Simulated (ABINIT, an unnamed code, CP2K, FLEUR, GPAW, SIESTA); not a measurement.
# One structure in several programs: Ga (Cmce, 4 atoms in the cell)

Self-consistent single point.

```
CELL_PARAMETERS angstrom
      2.26000    -3.83000     0.00000
      2.26000     3.83000     0.00000
      0.00000     0.00000     4.53000
ATOMIC_POSITIONS crystal
  Ga 0.15490 0.84510 0.91900
  Ga 0.34510 0.65490 0.41900
  Ga 0.65490 0.34510 0.58100
  Ga 0.84510 0.15490 0.08100
```

Shared settings, as the unnamed code writes them: kpoints.mp_grid.grid = 4 4 4; scf.occupations.method = gaussian; scf.occupations.width = 0.272 eV. Potentials and cutoffs stand in the table.

```json
[
 {"code": "unnamed code", "model": "LDA (PW92), default PAW files made with PBE", "pressure (GPa)": "-3.59", "largest force (eV/Å)": "0.300", "cutoff": "default"},
 {"code": "CP2K", "model": "LDA (Pade form), GPW, DZVP-MOLOPT-SR-GTH basis, GTH-PADE potentials (GTH_POTENTIALS)", "pressure (GPa)": "-3.16", "largest force (eV/Å)": "0.307", "cutoff": "grid 600 Ry"},
 {"code": "SIESTA", "model": "LDA PW92, numerical atomic orbitals TZP, PseudoDojo LDA standard norm-conserving potentials (rewritten from UPF to PSML)", "pressure (GPa)": "-3.74", "largest force (eV/Å)": "0.218", "cutoff": "grid 400 Ry"},
 {"code": "GPAW", "model": "LDA (Perdew-Wang 92), GPAW PAW datasets LDA (gpaw-data 1.0.1)", "pressure (GPa)": "-2.79", "largest force (eV/Å)": "0.296", "cutoff": "550 eV"},
 {"code": "ABINIT", "model": "LDA (PW92), PAW (JTH v2.0 LDA PAW)", "pressure (GPa)": "-3.52", "largest force (eV/Å)": "0.296", "cutoff": "20 Ha"},
 {"code": "FLEUR", "model": "LDA (Perdew-Zunger), all-electron FLAPW (FLEUR), scalar-relativistic valence", "pressure (GPa)": "–", "largest force (eV/Å)": "0.306", "cutoff": "Kmax 3.6 1/bohr"}
]
```

A dash marks a value that a program does not give, or that is left out as unsure.

The spread over the programs that give each value: pressure within 0.95 GPa; largest force within 0.089 eV/Å.

CP2K and SIESTA use small atom-centred bases, whose incompleteness enters pressures, forces and empty levels differently from a plane-wave cutoff. GPAW's dataset keeps the 3d electrons of Ga in the frozen core (12 valence electrons in the cell), while CP2K, SIESTA and FLEUR treat them as valence (52), so its pressure, at one end of the spread, is not from a like treatment. FLEUR treats all electrons, but the usual bases taken here (sphere radii, linearisation, local orbitals, empty states) were not tested for convergence, so the values are no reference for the others. The unnamed code's pressure is given at a fixed set of plane waves, as the other plane-wave codes print theirs.

The shared mesh is coarse (it stands for a supercell whose shortest vector is 18 Å), so the values are not converged in it.

The starting cell has typed, rounded lattice constants, without a prior relaxation at this level.

Left out of this page: Elk (not drawn, or without a comparable value).

Keys are those of the unnamed code.
